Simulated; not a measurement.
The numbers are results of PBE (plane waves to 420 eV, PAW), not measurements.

Host crystal: rock-salt TiC, a metal or without a clear band gap (PBE).

Planar average of the electrostatic potential across the slab, in eV from the Fermi level, for a 2x2 cell of the 1x1 (100) surface of rock-salt TiC (cut with top plane C + Ti), relaxed from a rattled start:

(z (Å), V (eV)): (5.10, 4.45); (5.38, 4.45); (5.67, 4.45); (5.95, 4.45); (6.23, 4.44); (6.52, 4.43); (6.80, 4.42); (7.08, 4.38); (7.37, 4.30); (7.65, 4.13); (7.93, 3.77); (8.22, 3.00); (8.50, 1.35); (8.78, -2.59); (9.07, -9.87); (9.35, -15.97); (9.63, -16.15); (9.92, -11.10); (10.20, -5.19); (10.48, -1.31); (10.77, -1.41); (11.05, -5.94); (11.33, -13.03); (11.62, -17.41); (11.90, -15.37); (12.18, -8.83); (12.47, -2.93); (12.75, -0.69); (13.03, -2.92); (13.32, -8.80); (13.60, -15.35); (13.88, -17.41); (14.17, -13.05); (14.45, -5.96); (14.73, -1.42); (15.02, -1.30); (15.30, -5.16); (15.58, -11.06); (15.87, -16.13); (16.15, -15.99); (16.43, -9.92); (16.72, -2.62); (17.00, 1.34); (17.28, 2.99); (17.57, 3.76); (17.85, 4.13); (18.13, 4.30); (18.42, 4.38); (18.70, 4.42); (18.98, 4.43); (19.27, 4.44); (19.55, 4.45); (19.83, 4.45); (20.12, 4.45); (20.40, 4.45)

Model: 32-atom slab, 6.6 Å thick at the start (thin: gaps and levels are the slab's own), 5x5x1 mesh, Fermi-Dirac 0.1 eV, dipole correction, 16 atoms held, the rest relaxed; no spin, no spin-orbit, no U.

The vacuum level lies 4.45 eV above the Fermi level over the top face and 4.45 eV above it under the bottom face.
